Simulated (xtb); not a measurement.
xtb 6.7.1, GFN2-xTB: Hf(OMe)2(amdMe)2 (C[O][Hf]12([O]C)([N](C)C(C)=[N]->1C)[N](C)C(C)=[N]->2C), 41 atoms. The geometry is a generated start, not checked to be a minimum at this level.

| Quantity | Value |
|---|---|
| run flags | --grad |
| method | GFN2-xTB |
| --acc | 1 (default) |
| --etemp (K) | 300 (default) |
| basis functions | 98 |
| valence electrons | 100 |

Charge 0 and multiplicity 1 are set for this test and not shown to be the ground state.

One run each on 1 thread. Values of broydamp tried: 0.02, 0.05, 0.1, 0.2, 0.4 (default), 0.6, 0.8, 1.

**Question.** Which value of broydamp needs the fewest SCC iterations, and what happens away from it?

**Answer.** Fewest SCC iterations, within one of each other: 0.1 with 18, 0.2 with 17, 0.4 (default) with 18. The count rises to 26 at 0.02. All converge to one solution.

```tsv
broydamp	SCC iterations	end
0.02	26	same solution
0.05	24	same solution
0.1	18	same solution
0.2	17	same solution
0.4 (default)	18	same solution
0.6	21	same solution
0.8	23	same solution
1	25	same solution
```
